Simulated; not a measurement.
Cost and result by functional for the surface energy of the (11-23) surface of hcp Cd in its 1x1 cell, outermost plane spacing 0.59 Å in the ideal cut, in the program (plane waves, PAW). Single points on the PBE structure, on one kind of machine; costs are rough ratios of the slab run's core time (references not counted) to the cheapest single point. r2SCAN's cost holds its higher cutoff (500 against 420 eV). Differences are taken against r2SCAN for comparison alone: no measured value is at hand, so the table doesn't rank accuracy.

Slab: 18 atoms, 10.1 Å thick at the start (thin: gaps and levels are the slab's own); k 8x5x1, smearing 0.1 eV, dipole-corrected; all atoms relaxed, moving by up to 1.3 Å, so the thin slab is strongly rearranged from the ideal cut and all values are for that rearranged structure (PBE: 0.55 J/m² before relaxation); start symmetry kept, larger cells not searched; no spin, no spin-orbit, no U. These notes are the PBE run's.

```csv
functional,relative cost,surface energy (J/m²),less r2SCAN (J/m²)
PBEsol,1,0.52,0.06
RPBE,1,0.24,-0.23
LDA,1,0.57,0.11
r2SCAN,2,0.46,0.00
PBE (the relaxed run's value),–,0.36,-0.11
```

The values span 0.34 J/m², while the single points' costs differ by a factor of roughly 2. Differences are of unrounded values.

The program is a code for electronic structure.
